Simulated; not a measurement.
Here is the system:

End structure of OH on the 1x1 (10-10) surface of wurtzite ZnO (cut with top plane O + Zn), one in a 2x1 cell, started at the site 'hollow O-O-Zn-Zn-Zn':

```
CELL_PARAMETERS angstrom
      6.55898     0.00000     0.00000
      0.00000     5.29379     0.00000
      0.00000     0.00000    28.50000
ATOMIC_POSITIONS crystal
  O  0.25000 0.37743 0.33452
  O  0.75000 0.37743 0.33452
  Zn 0.25000 0.03125 0.34633
  Zn 0.75000 0.03125 0.34633
  O  0.00000 0.87215 0.36753
  O  0.50000 0.87215 0.36753
  Zn 0.00000 0.49479 0.36289
  Zn 0.50000 0.49479 0.36289
  O  0.00000 0.37176 0.43285
  O  0.50000 0.37176 0.43285
  Zn 0.00000 0.99599 0.43628
  Zn 0.50000 0.99599 0.43628
  O  0.25000 0.87015 0.46746
  O  0.75000 0.87015 0.46746
  Zn 0.25000 0.49048 0.46515
  Zn 0.75000 0.49048 0.46515
  O  0.25912 0.37134 0.53223
  O  0.74149 0.37136 0.53224
  Zn 0.25391 0.99339 0.53458
  Zn 0.74662 0.99342 0.53457
  O  0.00025 0.86606 0.56324
  O  0.50028 0.87135 0.56731
  Zn 0.00035 0.49172 0.56141
  Zn 0.50030 0.49215 0.57044
  O  0.00040 0.35085 0.62428
  O  0.50028 0.37107 0.63937
  Zn 0.00026 0.98313 0.63222
  Zn 0.50038 0.98869 0.63705
  O  0.24774 0.85929 0.65933
  O  0.75292 0.85927 0.65938
  Zn 0.22657 0.49501 0.66509
  Zn 0.77416 0.49495 0.66502
  O  0.00016 0.45573 0.71376
  H  0.99998 0.59861 0.73521
```

Slab: 34 atoms, 9.4 Å thick at the start under the adsorbate (thin: gaps and levels are the slab's own); k 3x4x1, smearing 0.01 eV, dipole-corrected; 16 atoms held, the rest relaxed; no symmetry held; spin-polarised, ending with about 0.7 μB a cell, a value that depends on the mesh; orders that need a larger cell were not tried, no spin-orbit, no U, no dispersion correction. The slab shows no gap on its mesh. At the end it is bonded to 2 Zn. In PBE it is, or lies within 0.03 eV of, the lowest of the starts that converged.

A negative adsorption energy means that the adsorbate is more stable on the surface than in its reference.

### Question
Predict the work function of the top face from the program with PBE.

### Answer
5.97 eV

### Question
What is the computed adsorption energy against H2O(g) − ½ H2(g) (PBE)?

### Answer
1.38 eV

### Question
What is the computed change of the step from the bottom to the top vacuum level, against the clean slab (PBE)?

### Answer
0.20 eV
